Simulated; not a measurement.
Defect migration in wurtzite AlN with all lengths changed by -1 %: interstitial H, charge state +1. The step: a concerted move, in which H travels most; the atom moves 1.16 Å along (0.19, -0.22, -0.08) of the unit cell; at the end the H atom is an interstitial bonded to a host N atom, and a host Al atom is pushed off its site; the moving atom starts with neighbours 2 Al at 1.98, Al at 2.04; N at 1.04 Å and ends with Al at 1.94; N at 1.02 Å. DFT values are from the program (plane-wave PAW, 420 eV unless said) in a cell of 72 host sites, spin-restricted, static, with no finite-size correction. The charge state is imposed; whether it is stable for some Fermi level was not computed. Sites that were not tried may lie lower. The start lies 0.038 eV above the lowest site run (PBE). For the PBE band: the saddle point's order was not checked.

| Level | Forward barrier (eV) | Cost of the band or of the saddle's single point |
|---|---|---|
| CHGNet universal potential (has no charge state), its own band | 0.03 | - |
| PBE, a 2×2×2 k-point mesh shifted by half a step along c, band relaxed | 0.09 | about 60 core-minutes (a rough figure) |

The program is a first-principles code.
